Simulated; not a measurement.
**A computed series for BaF2: pressure series**

The reference is BaF₂ (space group Pnma, No. 62; a = 6.6430 Å, b = 4.0134 Å, c = 7.8573 Å; a cell from a computed database, its experimental status unchecked).

Cell and atoms are relaxed at each pressure.

Level of theory: PBEsol/PAW, without spin-orbit coupling.

```tsv
pressure (GPa)	volume per atom (Å³/atom)
-2	18.183
-1	17.786
0	17.457
0.3	17.367
0.7	?
1.5	17.040
3	16.680
5	16.261
10	15.389
```

Question: Fit the third-order Birch–Murnaghan form P(V) = (3B₀/2)[(V₀/V)^(7/3) − (V₀/V)^(5/3)]·[1 + (3/4)(B₀′ − 4)((V₀/V)^(2/3) − 1)] (squares taken in P) to the rows shown and predict the withheld row.

Answer: Least squares on the printed values gives V₀ = 17.471 Å³/atom, B₀ = 57.2 GPa, B₀′ = 5.1; this predicts 17.264 Å³/atom, and the run gives 17.253 Å³/atom, 0.011 lower.

Load acts through the strain it causes; cell and atoms are relaxed under it. No phonon test of stability was made. No other phases were tried under pressure.
